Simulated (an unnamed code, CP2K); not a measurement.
An unnamed-code input for a self-consistent single point of GaCuSeS (I2_12_12_1, 8 atoms in the cell) (DFT, LDA (PW92), plane waves, PAW files made with PBE):

Unnamed-code input:
```yaml
crystal:
  lattice:
    - [-2.735500, 2.739090, 5.433890]
    - [2.735500, -2.739090, 5.433890]
    - [2.735500, 2.739090, -5.433890]
  atoms:
    - { symbol: Ga, position_ang: [2.735500, -1.369545, 4.133777] }
    - { symbol: Ga, position_ang: [2.735500, 1.369545, 1.300113] }
    - { symbol: Cu, position_ang: [0.000000, 1.369545, 4.197137] }
    - { symbol: Cu, position_ang: [0.000000, 4.108635, 1.236753] }
    - { symbol: Se, position_ang: [1.324037, -0.000000, 2.716945] }
    - { symbol: Se, position_ang: [-1.324037, 2.739090, 2.716945] }
    - { symbol: S, position_ang: [1.367750, 2.735913, 0.000000] }
    - { symbol: S, position_ang: [4.103250, 0.003177, -0.000000] }
basis:
  ecutwfc: 420.0
kpoints:
  mp_grid:
    grid: [3, 3, 3]
hamiltonian:
  xc: lda
  pseudopotentials:
    paw: { folder: ./paw }
    kind: paw
scf:
  occupations:
    method: fermi_dirac
    width: 0.02
output:
  forces: true
  eigenvalues: true
  stress: true
```

Question: Translate this input to CP2K.

Answer: One input that does it (others would too):

```
&GLOBAL
  PROJECT bulk
  RUN_TYPE ENERGY_FORCE
  PRINT_LEVEL MEDIUM
&END GLOBAL
&FORCE_EVAL
  METHOD Quickstep
  STRESS_TENSOR ANALYTICAL
  &DFT
    BASIS_SET_FILE_NAME BASIS_MOLOPT
    POTENTIAL_FILE_NAME GTH_POTENTIALS
    &QS
      METHOD GPW
      EPS_DEFAULT 1E-11
    &END QS
    &MGRID
      CUTOFF 600
      REL_CUTOFF 50
      NGRIDS 5
    &END MGRID
    &SCF
      SCF_GUESS ATOMIC
      EPS_SCF 1E-6
      MAX_SCF 100
      ADDED_MOS 12
      &DIAGONALIZATION
        ALGORITHM STANDARD
      &END DIAGONALIZATION
      &MIXING
        METHOD BROYDEN_MIXING
        ALPHA 0.3
        NBUFFER 8
        BETA 1
      &END MIXING
      &SMEAR ON
        METHOD FERMI_DIRAC
        ELECTRONIC_TEMPERATURE [K] 232.09
      &END SMEAR
    &END SCF
    &KPOINTS
      SCHEME MONKHORST-PACK 3 3 3
    &END KPOINTS
    &XC
      &XC_FUNCTIONAL PADE
      &END XC_FUNCTIONAL
    &END XC
    &PRINT
      &MO
        EIGENVALUES T
        OCCUPATION_NUMBERS T
        NDIGITS 8
        FILENAME mo
        &EACH
          QS_SCF 0
        &END EACH
        ADD_LAST NUMERIC
      &END MO
      &MULLIKEN ON
      &END MULLIKEN
    &END PRINT
  &END DFT
  &SUBSYS
    &CELL
      A 6.67178600 0.00000000 0.00000000
      B 2.17956400 6.30573000 0.00000000
      C -4.42272900 -3.15700000 3.87111700
      PERIODIC XYZ
    &END CELL
    &COORD
      Ga       1.68294125     4.76212552     0.96777925
      Ga       0.49956875     1.53946948     2.90333775
      Cu       3.98065562     1.64602293     0.96777925
      Cu       2.69407638    -1.65015793     2.90333775
      Se       1.66996914     2.33845665     0.93684903
      Se       3.88023436    -0.76409165     0.99870947
      S        0.56243280    -0.78948644     2.90109250
      S       -1.68106930     2.35971644     2.90558300
    &END COORD
    &KIND Ga
      BASIS_SET DZVP-MOLOPT-SR-GTH
      POTENTIAL GTH-PADE-q13
    &END KIND
    &KIND Cu
      BASIS_SET DZVP-MOLOPT-SR-GTH
      POTENTIAL GTH-PADE-q11
    &END KIND
    &KIND Se
      BASIS_SET DZVP-MOLOPT-SR-GTH
      POTENTIAL GTH-PADE-q6
    &END KIND
    &KIND S
      BASIS_SET DZVP-MOLOPT-SR-GTH
      POTENTIAL GTH-PADE-q6
    &END KIND
  &END SUBSYS
  &PRINT
    &FORCES ON
    &END FORCES
    &STRESS_TENSOR ON
    &END STRESS_TENSOR
  &END PRINT
&END FORCE_EVAL
```

Basis settings and potentials, where a program has them, do not carry over. This input uses DFT LDA (Pade form), GPW, DZVP-MOLOPT-SR-GTH basis, GTH-PADE potentials (GTH_POTENTIALS). LDA parametrisations can differ slightly between programs.

The starting cell comes from a database of computed structures (which also holds hypothetical and non-ambient phases and stackings), without a prior relaxation at this level.
